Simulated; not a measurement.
Response to strain in CsBr

Take CsBr in the CsCl type structure (space group Pm-3m, No. 221; a = 4.2420 Å) as the base. Axes: x, y, z lie along the cube axes.

Strains are applied to the cell and any free atomic positions relax; under biaxial strain the out-of-plane vector relaxes too.

All numbers come from PBEsol, spin-orbit coupling left out.

Candidates:
(a) biaxial strain +2.07 %, plane normal [001], relaxed out of plane
(b) strain tensor (xx, yy, zz, yz, xz, xy) = (−0.01, +1.70, +0.65, +0.53, +1.31, +1.30) %
(c) biaxial strain +2.95 %, plane normal [110], relaxed out of plane

Notes on the quantities. energy relative to the base: free energy F.

Problem. Order them by energy relative to the base, highest first.

Solution. (c) biaxial strain +2.95 %, plane normal [110], relaxed out of plane (+5.5 meV/atom), (a) biaxial strain +2.07 %, plane normal [001], relaxed out of plane (+3.5 meV/atom), (b) strain tensor (xx, yy, zz, yz, xz, xy) = (−0.01, +1.70, +0.65, +0.53, +1.31, +1.30) % (+2.5 meV/atom)

No phonon test of stability was made.
